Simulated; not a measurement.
Base system: InAs in the zinc blende structure (space group F-43m, No. 216; a = 6.109 Å).

Modification: every As is replaced by P, which gives zinc blende InP; the structure is relaxed again. All values below are for InP.

Levels (PAW): r2SCAN (500 eV, without spin-orbit coupling); HSE06+SOC (420 eV, with spin-orbit coupling).

The geometry is relaxed with r2SCAN.

| Item | Value |
|---|---|
| r2SCAN band gap | 1.03 eV |
| r2SCAN valence-band top at Γ | 0.00, 0.00, 0.00 eV |

With HSE06+SOC at the same geometry, the band gap grows by 0.29 eV (1.03 eV → 1.32 eV); the valence-band top at Γ (three highest Kramers pairs, from the VBM) changes from 0.00, 0.00, 0.00 eV to 0.00, 0.00, -0.12 eV. The threefold valence maximum splits by Δso ≈ 0.12 eV.

Single points use the geometry relaxed with r2SCAN. Differences between runs with and without spin-orbit coupling are approximate. No phonon test of stability was made.
